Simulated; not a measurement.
Start from NiSb in the NiAs type structure (space group P6_3/mmc, No. 194; a = 3.921 Å, c = 5.064 Å; not spin-polarised; relaxed with 0.1 eV smearing). Axes: x lies along a and z along c of the hexagonal cell.

The values are results of plane-wave PAW DFT at the PBEsol level (unnamed code 420 eV), no spin-orbit coupling, not measurements.

Perturbation: the cell is scaled by 1.0224 in all directions, atoms relaxed at fixed cell.

### Question
Predict the stress tensor and what it implies for the stiffness.

### Answer
Stress of the strained cell less that of the base (GPa, compression positive):
```
   -7.3     0.0     0.0
    0.0    -7.3     0.0
    0.0     0.0    -7.2
```

Then B = −ΔP/(ΔV/V₀) with ΔV/V₀ = 0.0687 gives secant stiffness values (nonlinear terms included at this strain): B (at held cell shape, above the free-shape value) ≈ 106 GPa.

As a check, the harmonic strain energy −½ V₀ Δσ:ε is 26 meV/atom; the computed energy rise is 28 meV/atom.

Stability against distortions was not tested. The final runs are not spin-polarised.
